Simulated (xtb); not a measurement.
xtb 6.7.1, GFN2-xTB: Ta(O)(NMe2)(Me)2 (C[N](C)[Ta]([CH3])([CH3])=[O]), 19 atoms. The geometry is a generated start, not checked to be a minimum at this level.

* **run flags**: --grad
* **method**: GFN2-xTB
* **--acc**: 1 (default)
* **--etemp (K)**: 300 (default)
* **basis functions**: 46
* **valence electrons**: 44

```xyz
19

Ta     0.0859     0.3920    -0.9033
O      1.3639     0.7124    -2.0102
N      0.6877    -0.1782     0.9081
C      2.0217    -0.6709     1.1834
C     -0.0326     0.0518     2.1406
H      2.5866     0.0337     1.8102
H      1.9785    -1.6320     1.7122
H      2.5471    -0.8087     0.2366
H     -0.1836    -0.8885     2.6884
H      0.5180     0.7368     2.8021
H     -1.0135     0.4882     1.9340
C     -0.8140    -1.5379    -1.7750
H     -1.8570    -1.3757    -2.0576
H     -0.7790    -2.3532    -1.0532
H     -0.2720    -1.8552    -2.6643
C     -1.4914     2.0047    -1.1978
H     -1.1908     2.9763    -0.7974
H     -2.4327     1.7366    -0.7047
H     -1.7230     2.1678    -2.2522
```

Charge 0 and multiplicity 1 are set for this test and not shown to be the ground state.

One run each on 1 thread. Values of broydamp tried: 0.02, 0.05, 0.1, 0.2, 0.4 (default), 0.6, 0.8, 1.

Predict the course of the SCC iterations along this series.

Fewest SCC iterations, within one of each other: 0.2 with 16, 0.4 (default) with 15. The count rises to 23 at 0.02. All converge to one solution.

| broydamp | SCC iterations | end |
|---|---|---|
| 0.02 | 23 | same solution |
| 0.05 | 21 | same solution |
| 0.1 | 19 | same solution |
| 0.2 | 16 | same solution |
| 0.4 (default) | 15 | same solution |
| 0.6 | 17 | same solution |
| 0.8 | 19 | same solution |
| 1 | 20 | same solution |
